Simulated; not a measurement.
## BeSe: response to strain

Take BeSe in the zinc blende structure (space group F-43m, No. 216; a = 5.178 Å) as the base. Axes: x, y, z lie along the cube axes.

Strains are applied to the cell and any free atomic positions relax; under biaxial strain the out-of-plane vector relaxes too.

Level of theory: DFT with PBE, PAW potentials and a 420 eV plane-wave cutoff, no SOC.

Candidates:
(a) biaxial strain −1.67 %, plane normal [111], relaxed out of plane
(b) biaxial strain +1.25 %, plane normal [111], relaxed out of plane
(c) biaxial strain −2.50 %, plane normal [111], relaxed out of plane
(d) biaxial strain +2.08 %, plane normal [111], relaxed out of plane

Notes on the quantities. energy relative to the base: free energy F.

Question: Order them by energy relative to the base, lowest first.

Answer: (b) biaxial strain +1.25 %, plane normal [111], relaxed out of plane (+3.0 meV/atom), (a) biaxial strain −1.67 %, plane normal [111], relaxed out of plane (+5.8 meV/atom), (d) biaxial strain +2.08 %, plane normal [111], relaxed out of plane (+8.1 meV/atom), (c) biaxial strain −2.50 %, plane normal [111], relaxed out of plane (+13 meV/atom)

No phonon test of stability was made.
